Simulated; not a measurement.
A structure of (Ti,Hf)O2 alloy cell HfTi7O16 (anatase start) off equilibrium:

```yaml
crystal:
  lattice:
    - [1.92413, -1.92413, -4.87659]
    - [-7.69795, -0.00027, -0.00046]
    - [0.00027, 7.69795, -0.00046]
  atoms:
    - { symbol: Ti, position: [0.98205, 0.49446, 0.99541] }
    - { symbol: Ti, position: [0.00000, 0.00505, 0.99495] }
    - { symbol: Ti, position: [0.00000, 0.49983, 0.50017] }
    - { symbol: Ti, position: [0.01795, 0.00459, 0.50553] }
    - { symbol: Ti, position: [0.49600, 0.37514, 0.12659] }
    - { symbol: Hf, position: [0.50000, 0.87239, 0.12761] }
    - { symbol: Ti, position: [0.50000, 0.37748, 0.62252] }
    - { symbol: Ti, position: [0.50400, 0.87341, 0.62486] }
    - { symbol: O, position: [0.07117, 0.26919, 0.01842] }
    - { symbol: O, position: [0.06818, 0.76463, 0.01753] }
    - { symbol: O, position: [0.09059, 0.27496, 0.52215] }
    - { symbol: O, position: [0.09679, 0.77215, 0.52374] }
    - { symbol: O, position: [0.58353, 0.39490, 0.89534] }
    - { symbol: O, position: [0.59507, 0.89959, 0.89093] }
    - { symbol: O, position: [0.58600, 0.39634, 0.39709] }
    - { symbol: O, position: [0.59956, 0.89999, 0.40890] }
    - { symbol: O, position: [0.41647, 0.10466, 0.60510] }
    - { symbol: O, position: [0.41400, 0.60290, 0.60366] }
    - { symbol: O, position: [0.40493, 0.10907, 0.10041] }
    - { symbol: O, position: [0.40044, 0.59110, 0.10001] }
    - { symbol: O, position: [0.90321, 0.47626, 0.22785] }
    - { symbol: O, position: [0.93182, 0.98247, 0.23537] }
    - { symbol: O, position: [0.90941, 0.47785, 0.72504] }
    - { symbol: O, position: [0.92884, 0.98158, 0.73081] }
```

These are PBE (plane waves to 420 eV, PAW) values and carry that method's errors. No spin–orbit coupling; the runs are not spin-polarised. Its k-point mesh 5×3×3, Fermi–Dirac width 0.01 eV.

Q: What forces act on the atoms (eV/Å, in the order given), and what is the pressure?

A: 
| atom | Fx | Fy | Fz |
|---|---|---|---|
| Ti1 | -0.108 | 0.005 | -0.092 |
| Ti2 | 0.042 | 0.042 | 0.000 |
| Ti3 | -0.004 | -0.004 | 0.000 |
| Ti4 | 0.005 | -0.108 | 0.092 |
| Ti5 | -0.012 | -0.036 | -0.003 |
| Hf6 | -0.080 | -0.080 | 0.000 |
| Ti7 | 0.039 | 0.039 | 0.000 |
| Ti8 | -0.036 | -0.012 | 0.003 |
| O9 | 0.042 | 0.002 | -0.067 |
| O10 | 0.008 | 0.006 | 0.055 |
| O11 | 0.020 | 0.000 | -0.004 |
| O12 | 0.011 | 0.003 | 0.082 |
| O13 | -0.017 | -0.012 | 0.079 |
| O14 | 0.004 | -0.067 | -0.067 |
| O15 | -0.025 | 0.003 | 0.043 |
| O16 | 0.030 | 0.145 | -0.067 |
| O17 | -0.012 | -0.017 | -0.079 |
| O18 | 0.003 | -0.025 | -0.043 |
| O19 | -0.067 | 0.004 | 0.067 |
| O20 | 0.145 | 0.030 | 0.067 |
| O21 | 0.003 | 0.011 | -0.082 |
| O22 | 0.006 | 0.008 | -0.055 |
| O23 | 0.000 | 0.020 | 0.004 |
| O24 | 0.002 | 0.042 | 0.067 |

Pressure: -0.86 GPa.
